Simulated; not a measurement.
## By hand: formation energy of KV2Se2O (P4/mmm) from the elements

We look at the formation energy of KV2Se2O (P4/mmm) from the elements. Reaction: 2 Se (P3₁21) + K (bcc) + 2 V (bcc) + 1/2 O2 (gas) → KV2Se2O (P4/mmm). The sign is products less reactants. The value is per atom of the solid.

KV2Se2O (P4/mmm), 6 atoms in the cell; this is a structure built by hand that this text hasn't matched to a measured one; metallic (partly filled levels) with PBE; spin state with PBE: moments up on 1 and down on 1 atoms, net moment 0.0 μB a cell. Conventional cell: a = b = 3.939 Å, c = 7.219 Å, α = β = γ = 90.00°.

Setting: static, neutral cells (PAW) whose structures rest at the PBE+D3(BJ) level. The program runs with its default PAW set. Other levels take these structures. The lattices are those relaxed with PBE+D3(BJ), so at other levels the solids can be strained, which adds to the spread. No Hubbard U is applied. Spin states are those reached from the starting moments, not proven ground states.

Total energies of the cells in eV, at zero smearing width. They compare only within one column; the weights balance every element.

```json
[
 {"cell": "KV2Se2O (P4/mmm)", "atoms": "6", "weight": "+2", "PBE+D3(BJ)": "-18875.89832", "PBEsol": "-18701.43250"},
 {"cell": "Se (P3₁21)", "atoms": "3", "weight": "−4/3", "PBE+D3(BJ)": "-16408.21898", "PBEsol": "-16272.61948"},
 {"cell": "K (bcc)", "atoms": "1", "weight": "−2", "PBE+D3(BJ)": "-1537.90145", "PBEsol": "-1516.02774"},
 {"cell": "V (bcc)", "atoms": "1", "weight": "−4", "PBE+D3(BJ)": "-2913.10824", "PBEsol": "-2885.29036"},
 {"cell": "O2 (gas)", "atoms": "2", "weight": "−1", "PBE+D3(BJ)": "-1129.94420", "PBEsol": "-1116.56354"}
]
```

PBE+D3(BJ): 2 × (-18875.89832) − 4/3 × (-16408.21898) − 2 × (-1537.90145) − 4 × (-2913.10824) − (-1129.94420) = -15.991 eV; dividing by 12 atoms gives -1.33 eV/atom.

PBEsol: 2 × (-18701.43250) − 4/3 × (-16272.61948) − 2 × (-1516.02774) − 4 × (-2885.29036) − (-1116.56354) = -16.259 eV; dividing by 12 atoms gives -1.35 eV/atom.

What follows from the PBE+D3(BJ) value: A formula unit of KV2Se2O has 6 atoms, so it forms with -1.3326 × 6 = -7.996 eV, or -771.5 kJ/mol at 96.485 kJ/mol per eV.
